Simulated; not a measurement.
The parent structure is an ordered model of ZnInGaO$_{4}$ (space group R3m, No. 160), with Ga and Zn in separate layers; in the real crystal (R-3m) they share the same sites at random.

```
CELL_PARAMETERS angstrom
      1.65535     0.95571     8.58736
     -1.65535     0.95571     8.58736
      0.00000    -1.91143     8.58736
ATOMIC_POSITIONS crystal
  In 0.99693 0.99693 0.99693
  Ga 0.21290 0.21290 0.21290
  Zn 0.78126 0.78126 0.78126
  O  0.13651 0.13651 0.13651
  O  0.87897 0.87897 0.87897
  O  0.28863 0.28863 0.28863
  O  0.70480 0.70480 0.70480
```

Cartesian axes are those of the cell as printed.

Structures relaxed with Kohn–Sham DFT with the r2SCAN functional, run with PAW and 500 eV plane waves, scalar-relativistic without spin-orbit coupling.

Base:

Simulated powder pattern, Cu Kα1, λ = 1.54056 Å (kinematic, ideal powder, no thermal factors, no anomalous dispersion; the 14 strongest lines at most, above 2 %, up to 2θ = 90°):

```json
[
 {"2θ (°)": "20.67", "I/Imax (%)": "21", "hkl": "(006)"},
 {"2θ (°)": "31.22", "I/Imax (%)": "66", "hkl": "(009)"},
 {"2θ (°)": "31.37", "I/Imax (%)": "87", "hkl": "(101)"},
 {"2θ (°)": "34.20", "I/Imax (%)": "100", "hkl": "(104)"},
 {"2θ (°)": "35.81", "I/Imax (%)": "85", "hkl": "(015)"},
 {"2θ (°)": "42.16", "I/Imax (%)": "16", "hkl": "(018)"},
 {"2θ (°)": "47.40", "I/Imax (%)": "48", "hkl": "(1 0 10)"},
 {"2θ (°)": "55.46", "I/Imax (%)": "63", "hkl": "(110)"},
 {"2θ (°)": "56.39", "I/Imax (%)": "17", "hkl": "(1 0 13)"},
 {"2θ (°)": "59.66", "I/Imax (%)": "42", "hkl": "(0 1 14)"},
 {"2θ (°)": "65.03", "I/Imax (%)": "46", "hkl": "(119)"},
 {"2θ (°)": "65.12", "I/Imax (%)": "16", "hkl": "(0 0 18)"},
 {"2θ (°)": "66.80", "I/Imax (%)": "14", "hkl": "(024)"},
 {"2θ (°)": "67.80", "I/Imax (%)": "14", "hkl": "(205)"}
]
```

Modification: compressive biaxial strain of 3.73 % in the plane normal to [001], as in epitaxy on a mismatched substrate; the out-of-plane cell vector and the atoms relax.

After the change:

Simulated powder pattern, Cu Kα1, λ = 1.54056 Å (kinematic, ideal powder, no thermal factors, no anomalous dispersion; the 14 strongest lines at most, above 2 %, up to 2θ = 90°):

```
2θ (°)  d (Å)  I/Imax (%)       hkl
------  -----  ----------  --------
9.95    8.885          16     (003)
19.97   4.443          20     (006)
30.15   2.962          75     (009)
32.59   2.746          80     (101)
35.16   2.550         100     (104)
36.63   2.451          82     (015)
42.49   2.126          19     (018)
47.37   1.917          46  (1 0 10)
55.81   1.646          20  (1 0 13)
57.81   1.594          57     (110)
58.88   1.567          44  (0 1 14)
66.58   1.403          44     (119)
69.50   1.351          13     (024)
87.15   1.117          14  (2 0 14)
```

The indices refer to the base's conventional cell; one index is shown for lines that coincide.

Stability against distortions was not tested.
